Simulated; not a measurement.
TmPt₃ (Pm-3m, No. 221), treated with PBEsol (PAW).

Run with plane-wave cutoff 500 eV, 14×14×14 k mesh, Fermi–Dirac smearing 0.1 eV, spin-polarised start, scalar-relativistic PAW data made under PBE.

Cell (relaxed at this level):

```cif
data_Pt3Tm
_chemical_formula_sum 'Tm1 Pt3'
_space_group_name_H-M_alt 'P 1'
_space_group_IT_number 1
_cell_length_a 4.04323
_cell_length_b 4.04323
_cell_length_c 4.04323
_cell_angle_alpha 90.000
_cell_angle_beta 90.000
_cell_angle_gamma 90.000
loop_
_space_group_symop_operation_xyz
  'x, y, z'
loop_
_atom_site_label
_atom_site_type_symbol
_atom_site_fract_x
_atom_site_fract_y
_atom_site_fract_z
_atom_site_occupancy
Tm1 Tm 0.00000 0.00000 0.00000 1
Pt1 Pt 0.50000 0.50000 0.00000 1
Pt2 Pt 0.00000 0.50000 0.50000 1
Pt3 Pt 0.50000 0.00000 0.50000 1
```

Question: Estimate the magnetic moment (largest site, within a sphere) that the calculation returns.

Answer: 
- magnetic moment (largest site, within a sphere) = 1.66 μB

The run finds no gap.

Note: the magnetic order was assumed, not searched for or taken from measurement; the 4f shell is treated without U or exact exchange, so its levels and filling can be wrong.

Moments are spin moments.

Spin–orbit coupling is not included.

Computed values are for the static lattice.

The result took very roughly 7 core-minutes.

The program is a code for electronic structure.
